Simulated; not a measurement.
## Defect calculation: Si on the Al site in spinel MgAl2O4

All values below come from PBE, PAW (plane waves to 420 eV). A 1×1×1 supercell of 56 sites was used; the energies come from a 2×2×2 Γ-centred sampling of its zone. Site at the start: the Al site. Energies of charged states are corrected for periodic images (point charge plus alignment at distant sites). Dielectric constants: PBE linear response of the host. These values are not converged in cell size to better than tenths of an eV.  Spin–orbit coupling is left out. Each state is the lowest found from its start.

```json
[
 {"charge": "+1", "moment (μB)": "not spin-polarised", "point group": "D3d", "largest move off a lattice site (Å)": "0.11", "image correction with alignment (eV)": "0.30"},
 {"charge": "0*", "moment (μB)": "quenched", "point group": "D3d", "largest move off a lattice site (Å)": "0.10", "image correction with alignment (eV)": "–"},
 {"charge": "−1*", "moment (μB)": "not spin-polarised", "point group": "D3d", "largest move off a lattice site (Å)": "0.10", "image correction with alignment (eV)": "–"}
]
```

* At this level the carrier isn't localised at the defect: at charge 0 electrons occupy the conduction band; at charge −1 electrons occupy the conduction band. Such a state is shallow or no state of the defect, and this cell gives it no level.

Point groups are those of the whole cell at tolerances of 0.03 and 0.1 Å ("near" where only the looser one holds); none is given for unsettled states.

Starting moments that weren't kept: charge 0 began with 1 μB and ended with 0.0.

Flagged in the runs: a doubtful potential alignment, a host whose relaxation on this sampling wasn't shown to rest.

All states together cost around 14 core-minutes (rough).
